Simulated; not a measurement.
Consider CuI in the zinc blende structure (space group F-43m, No. 216; a = 6.078 Å). Axes: x, y, z lie along the cube axes.

(Cell as relaxed with PBE.)

Levels (PAW, earlier PAW set): PBE (420 eV, no SOC); PBEsol (420 eV, spin-orbit coupling left out).

Each level relaxes its own structure.

```csv
base,PBE,PBEsol
volume per atom,28.06 Å³,26.19 Å³
lattice parameter a,6.078 Å,5.939 Å
band gap,1.10 eV,1.17 eV
```

It is then changed as follows: biaxial strain +0.14 %, plane normal [110], relaxed out of plane (Cartesian); in-plane vectors clamped, the third vector and the atoms free.

```csv
quantity,PBE,PBEsol
band gap,1.09 eV,1.17 eV
out-of-plane strain,-0.11 %,-0.14 %
shortest interatomic distance,2.632 Å,2.573 Å
```

PBE's band gap lies 0.073 eV below PBEsol's; PBE's shortest interatomic distance lies 0.059 Å above PBEsol's (2.3 %). Neither level is exact; PBEsol is the comparison here, not a measurement.

A biaxial case was relaxed in a doubled cell and then solved in the primitive one. In the strained PBE cell, forces of 0.003 eV/Å were left on the atoms, so the small difference between the two out-of-plane strains is not resolved. With I present, leaving out spin-orbit coupling can change the band edges. Stability against distortions was not tested. The final runs are not spin-polarised.
